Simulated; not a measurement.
We look at the energy of configuration A over configuration B. The value is E(A) − E(B).

Cell A: a stack of composition FeIr5Pd built on Ir (fcc, Fm-3m) (111), with 5 atoms on that crystal's sites, 7 atoms, hexagonal cell of 2.74 Å (6.5 Å²), symmetry P3m1 within 0.02 Å, 13.1 Å thick under 16 Å of vacuum, in-plane vectors held at the crystal's, which may strain the added film; planes from bottom to top: Ir × 5 | Fe | Pd, its two faces unlike (dipole correction applied); spin state with PBE: net moment 3.3 μB a cell, k-point mesh 19×19×1.
```
FeIr5Pd
1.0
    2.73751     0.00000     0.00000
    1.36876     2.37076     0.00000
    0.00000     0.00000    29.09440
Ir Fe Pd
5 1 1
Cartesian
  0.00000   0.00000   8.03107
  1.36876   0.79025  10.21963
  2.73751   1.58050  12.44020
  0.00000   0.00000  14.67162
  1.36876   0.79025  16.93455
  2.73751   1.58050  19.03705
  1.36876   0.79025  21.12951
```

Cell B: a stack of composition FeIr5Pd built on Ir (fcc, Fm-3m) (111), with 5 atoms on that crystal's sites, 7 atoms, hexagonal cell of 2.74 Å (6.5 Å²), symmetry P3m1 within 0.02 Å, 13.1 Å thick under 16 Å of vacuum, in-plane vectors held at the crystal's, which may strain the added film; planes from bottom to top: Ir × 5 | Fe | Pd, its two faces unlike (dipole correction applied); spin state with PBE: net moment 3.3 μB a cell, k-point mesh 19×19×1.
```yaml
crystal:
  lattice:
    - [2.73751, 0.00000, 0.00000]
    - [1.36876, 2.37076, 0.00000]
    - [0.00000, 0.00000, 29.09440]
  atoms:
    - { symbol: Ir, position: [0.00000, 0.00000, 0.27601] }
    - { symbol: Ir, position: [0.33333, 0.33333, 0.35123] }
    - { symbol: Ir, position: [0.66667, 0.66667, 0.42756] }
    - { symbol: Ir, position: [0.00000, 0.00000, 0.50427] }
    - { symbol: Ir, position: [0.33333, 0.33333, 0.58198] }
    - { symbol: Fe, position: [0.66667, 0.66667, 0.65442] }
    - { symbol: Pd, position: [0.00000, 0.00000, 0.72629] }
```

All numbers come from an electronic-structure code, plane waves with PAW, its PAW set soft_1, cutoff 420 eV, 500 eV for r2SCAN. The structures are at rest with PBE, within the held lattices; other levels are single points on them. Neutral cells; Fermi-Dirac smearing of at most 0.10 eV in the solids, energies taken to zero width. The lattices are those relaxed with PBE or held as stated, so at other levels the solids can be strained, which adds to the spread. A dispersion term (D3(BJ), or D4 for r2SCAN) was computed beside these levels and is taken off wherever the name lacks it. Space groups of crystals are read within 0.01 Å. Nuclei at rest; no vibrational terms. The structures are the rest points that the relaxations reached, not proven lowest. The runs are scalar-relativistic, without spin-orbit coupling. Spin states are those reached from the starting moments, not proven ground states. Values are for these cell sizes. The state moves with the level: A has a net moment of 3.6 μB with r2SCAN and 3.3 μB with PBE; B has a net moment of 3.7 μB with r2SCAN and 3.3 μB with PBE. Cell A has symmetry P3m1 within 0.02 Å and got no random move, so less symmetric positions, which may lie lower, weren't tried. Cell B has symmetry P3m1 within 0.02 Å and got no random move, so less symmetric positions, which may lie lower, weren't tried.

**Question.** Give the value at the level PBE.

**Answer.** -0.01 eV for A less B, too close to call.

**Question.** List the value at the remaining levels and say how far they part.

**Answer.** 
| Method | value (eV) | less PBE |
|---|---|---|
| r2SCAN | -0.02 | -0.01 |

The levels shown span only 0.01 eV, too little to tell them apart.
